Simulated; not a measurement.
Input:

```yaml
crystal:
  lattice:
    - [4.15143, 0.00000, 0.00000]
    - [0.00000, 11.62116, 0.00000]
    - [0.00000, 0.00000, 4.53240]
  atoms:
    - { symbol: Sn, position: [0.25000, 0.88063, 0.11130] }
    - { symbol: Sn, position: [0.75000, 0.61937, 0.61130] }
    - { symbol: Sn, position: [0.75000, 0.11937, 0.88870] }
    - { symbol: Sn, position: [0.25000, 0.38063, 0.38870] }
    - { symbol: Se, position: [0.25000, 0.14682, 0.48662] }
    - { symbol: Se, position: [0.75000, 0.35318, 0.98662] }
    - { symbol: Se, position: [0.75000, 0.85318, 0.51338] }
    - { symbol: Se, position: [0.25000, 0.64682, 0.01338] }
```

No spin polarisation.

All numbers come from r2SCAN+rVV10 (PAW, without spin-orbit coupling). k-mesh 8×3×7 (Γ-centred); smearing 0.05 eV (Fermi–Dirac).

Question: Estimate the band gap.

Answer: 0.92 eV.

Question: Predict the smallest direct gap.

Answer: 1.17 eV.

Question: What width of the top valence band does the calculation give?

Answer: 1.55 eV.

Question: Predict the pressure (mean of the normal stresses, compression positive).

Answer: -0.22 GPa.

The cells carry an imposed strain or load. Stability against distortions was not tested. The cell was made from SnSe in the GeS type structure (space group Pnma, No. 62; layered, stacked along the Cartesian y axis of the cell above) by this change: biaxial strain +0.74 %, plane normal [001], relaxed out of plane.
